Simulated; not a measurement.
Abridged output:

```
Relaxation: its limit of steps is 45 (relax.max_steps)
Pseudopotential: C, paw, valence charge 4
Pseudopotential: H, paw, valence charge 1
Crystal: 9 atoms, lattice volume = 69.646 Å³
Basis set: ecut = 500 eV, 1763 PW (Γ), exchange–correlation on 128×72×200 points (64 copies of the dense FFT grid, shifted against one another)
Bands: 26, of which v1, the nominal top of the filled ones, is band 17 counted from 1 (16 counted from 0)
Symmetry: 2 space group operations
k-points: 84 of 240 (time reversal used)
Functional: x = r2scan, c = r2scan + rvv10(b = 11.95, C = 0.0093); τ floored in thin density (d = 2e-4 eV/Å³)
SCF iter   1: F=—  HF=-2027.740114 eV  |F-HF|=—  |Δ(HF+E_count)|=         —  Δρ=1.27e-1  dr2=1.05e1  dr2_τ=2.50e0  ethr=3.10e-3  ⟨swp⟩=5.9  Hψ=10451  notcnv=0  defer=17
SCF iter   2: F=—  HF=-2025.326155 eV  |F-HF|=—  |Δ(HF+E_count)|=    2.41e0  Δρ=7.33e-2  dr2=3.71e0  dr2_τ=4.40e-2  ethr=3.10e-3  ⟨swp⟩=2.3  Hψ=4644  notcnv=0  defer=221
SCF 1 converged in 13 iterations: F = -2024.264438 eV  dr2 = 1.30e-10
relax step   1: F+E_penalty+E_count = -2024.26443759 eV  Δ(F+E_penalty+E_count) = +0.000e0 eV  max|allowed force component| = 1.235e0 eV/Å  Δτ_max = 0.0000 Å  (13 SCF iters, accepted)
Crystal: 9 atoms, lattice volume = 69.646 Å³
SCF iter   1: F=—  HF=-2024.383241 eV  |F-HF|=—  |Δ(HF+E_count)|=         —  Δρ=2.38e-2  dr2=1.64e-1  dr2_τ=3.09e-1  ethr=4.86e-4  ⟨swp⟩=1.3  Hψ=10200  notcnv=0  defer=221
SCF iter   2: F=—  HF=-2024.454646 eV  |F-HF|=—  |Δ(HF+E_count)|=   7.14e-2  Δρ=1.38e-2  dr2=5.50e-2  dr2_τ=9.41e-4  ethr=4.86e-4  ⟨swp⟩=2.9  Hψ=3598  notcnv=0  defer=221
SCF 2 converged in 11 iterations: F = -2024.449656 eV  dr2 = 2.28e-10
relax step   2: F+E_penalty+E_count = -2024.44965595 eV  Δ(F+E_penalty+E_count) = -1.852e-1 eV  max|allowed force component| = 9.815e-1 eV/Å  Δτ_max = 0.1329 Å  (11 SCF iters, accepted)
Crystal: 9 atoms, lattice volume = 69.646 Å³
SCF iter   1: F=—  HF=-2024.676988 eV  |F-HF|=—  |Δ(HF+E_count)|=         —  Δρ=1.31e-2  dr2=9.03e-2  dr2_τ=9.45e-2  ethr=2.70e-4  ⟨swp⟩=1.1  Hψ=9934  notcnv=0  defer=231
SCF iter   2: F=—  HF=-2024.705640 eV  |F-HF|=—  |Δ(HF+E_count)|=   2.87e-2  Δρ=7.45e-3  dr2=3.03e-2  dr2_τ=3.41e-4  ethr=2.70e-4  ⟨swp⟩=2.5  Hψ=3081  notcnv=0  defer=231
SCF 3 converged in 11 iterations: F = -2024.700704 eV  dr2 = 2.50e-10
relax step   3: F+E_penalty+E_count = -2024.70070410 eV  Δ(F+E_penalty+E_count) = -2.510e-1 eV  max|allowed force component| = 1.223e0 eV/Å  Δτ_max = 0.1945 Å  (11 SCF iters, accepted)
Crystal: 9 atoms, lattice volume = 69.646 Å³
[...]
  atom   1  C      0.00107354    -0.00061981    -0.00036532
  atom   2  C      0.00093679    -0.00054085    -0.00141875
  atom   3  C     -0.00370552     0.00213938     0.00225898
  atom   4  C     -0.00188902     0.00109063    -0.00193133
  atom   5  C      0.00033130    -0.00019128     0.00350975
  atom   6  C      0.00057097    -0.00032965    -0.00132041
  atom   7  C      0.00172377    -0.00099522    -0.00537479
  atom   8  C      0.00214560    -0.00123876     0.00201804
  atom   9  H     -0.00111043     0.00064111     0.00262589
--- Stress (GPa, compression-positive) ---
        8.822131       1.128266      -0.535367
        1.128266      10.124941       0.309094
       -0.535368       0.309095       0.810445
  P = ⅓ Tr σ = 6.5858 GPa (65.858 kbar)
--- Relaxed structure (12 steps of the walk, 11 accepted, 0 SCFs on fresh bases) ---
  atoms:
    - { symbol: C, position: [0.07836617716499143, 0.0, 0.2789602089459782] }
    - { symbol: C, position: [0.5781151210473694, 0.5000000000000001, 0.2774185962123622] }
    - { symbol: C, position: [-0.06856584624051863, 6.938893903907228e-18, 0.7461120558100738] }
    - { symbol: C, position: [0.44482116151327417, 0.5000000000000001, 0.7456658035920148] }
    - { symbol: C, position: [0.9107501425466579, 0.5000000000000002, 0.27900202637773047] }
    - { symbol: C, position: [0.4114889334248389, -1.6653345369377348e-16, 0.27660125492299864] }
    - { symbol: C, position: [0.10374865834624569, 0.5, 0.7829499278020207] }
    - { symbol: C, position: [0.6063831913438664, 0.0, 0.7439052600625532] }
    - { symbol: H, position: [0.10155912755327508, 0.5, -0.047281800425732164] }
```

What was computed, and what are the main results?

HC8, 9 atoms in the cell, with r2SCAN+rVV10 (PAW, no spin-orbit coupling), earlier PAW set. The last SCF converged to F = -2026.028697 eV, or -225.1143 eV per atom, with a pressure of 6.59 GPa left, since only the atoms were relaxed and the cell was held at that of pure graphite. The total energy compares only with runs of the same code, potentials and settings.

In so small a cell the defect repeats every few ångströms: this is an ordered compound, not a dilute defect. A case with no gap was solved on a k-mesh chosen for an insulator, which is coarse for it. The H did not stay between the layers as a free interstitial: it moved towards one layer and bonded to a carbon atom there. The mirror plane of the start was kept throughout, so the structure may be a saddle. All final runs are without spin polarisation. The cell was made from C in the graphite type structure (space group P6_3/mmc, No. 194; layered, stacked along the Cartesian z axis) by this change: H interstitial (started 1.80 Å from the nearest host atom). The defect cell is not spin-polarised.

Keys are those of the program.
